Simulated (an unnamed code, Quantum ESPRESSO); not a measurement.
A Quantum ESPRESSO input for a self-consistent single point of WS2 (P1, 6 atoms in the cell) (DFT, PBE, plane waves, SSSP 1.1.2 efficiency (PBE) pseudopotentials):

```fortran
&CONTROL
    calculation = 'scf',
    outdir = './work',
    pseudo_dir = './',
    tprnfor = .true.,
    tstress = .true.,
/
&SYSTEM
    ibrav = 0,
    nat = 6,
    ntyp = 2,
    ecutwfc = 40,
    ecutrho = 320,
    occupations = 'smearing',
    smearing = 'fd',
    degauss = 0.00147,
/
&ELECTRONS
    conv_thr = 1.0d-10,
    mixing_beta = 0.5,
/
ATOMIC_SPECIES
W    183.8400  W_pbe_v1.2.uspp.F.UPF
S     32.0600  s_pbe_v1.4.uspp.F.UPF
CELL_PARAMETERS {angstrom}
   1.5750000000    -2.7279800000     0.0000000000
   1.5750000000     2.7279800000     0.0000000000
   0.0000000000     0.0000000000    12.3200000000
ATOMIC_POSITIONS {crystal}
W     0.3395790000    0.6653410000    0.2513170000
W     0.6991960000    0.3430760000    0.7551800000
S     0.3305610000    0.6589320000    0.8783040000
S     0.6650790000    0.3246130000    0.3746910000
S     0.6442810000    0.3404440000    0.1211830000
S     0.3213020000    0.6675940000    0.6193250000
K_POINTS {automatic}
7 7 2  0 0 0
```

**Question.** Translate this input to the unnamed code.

**Answer.** This is the input that was run; spellings and numerical settings could be chosen otherwise.

Unnamed-code input:
```yaml
# WS2
crystal:
  lattice:
    - [1.57500000, -2.72798000, 0.00000000]
    - [1.57500000, 2.72798000, 0.00000000]
    - [0.00000000, 0.00000000, 12.32000000]
  atoms:
    - { symbol: W, position_ang: [1.58274900, 0.88867222, 3.09622544] }
    - { symbol: W, position_ang: [1.64157840, -0.97148824, 9.30381760] }
    - { symbol: S, position_ang: [1.55845147, 0.89578952, 10.82070528] }
    - { symbol: S, position_ang: [1.55876490, -0.92878444, 4.61619312] }
    - { symbol: S, position_ang: [1.55094187, -0.82886126, 1.49297456] }
    - { symbol: S, position_ang: [1.55751120, 0.94467765, 7.63008400] }
kpoints:
  mp_grid: { grid: [7, 7, 2] }
hamiltonian:
  xc: pbe
  pseudopotentials: { kind: paw }
scf:
  occupations: { method: fermi_dirac, width: 0.0015 Ry }
output:
  forces: true
  eigenvalues: true
  stress: true
```

Basis settings and potentials, where a program has them, do not carry over. This input uses DFT, PBE, plane waves, default PAW files. The width in Ry is rounded to four decimals.

The starting cell has typed, rounded lattice constants, without a prior relaxation at this level. For this run, on top of that: atoms moved at random.
